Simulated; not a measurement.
# TlCl, response to strain

Start from TlCl in the CsCl type structure (space group Pm-3m, No. 221).

```
TlCl
1.0
    3.90007     0.00000     0.00000
    0.00000     3.90007     0.00000
    0.00000     0.00000     3.90007
Tl Cl
1 1
Cartesian
  0.00000   0.00000   0.00000
  1.95003   1.95003   1.95003
```

Cartesian axes are those of the cell as printed.

Strains are applied to the cell and any free atomic positions relax; under biaxial strain the out-of-plane vector relaxes too.

All numbers come from PBE, scalar-relativistic without spin-orbit coupling.

| biaxial strain, plane normal [001], relaxed out of plane (%) | out-of-plane strain (%) |
|---|---|
| -3 | 2.19 |
| -2.5 | ? |
| -2 | 1.41 |
| -1.5 | 1.04 |
| -1 | 0.68 |
| -0.5 | 0.33 |
| 0 | 0.00 |

Fit ε⊥ = −νε + γε² (strains in %) to the rows shown and predict the withheld row.

Least squares on the printed values gives ν = 0.65 (the biaxial Poisson response) and γ = 0.025 (largest residual 0.00 %); this predicts 1.79 %, and the run gives 1.79 %, in agreement.

No phonon test of stability was made.
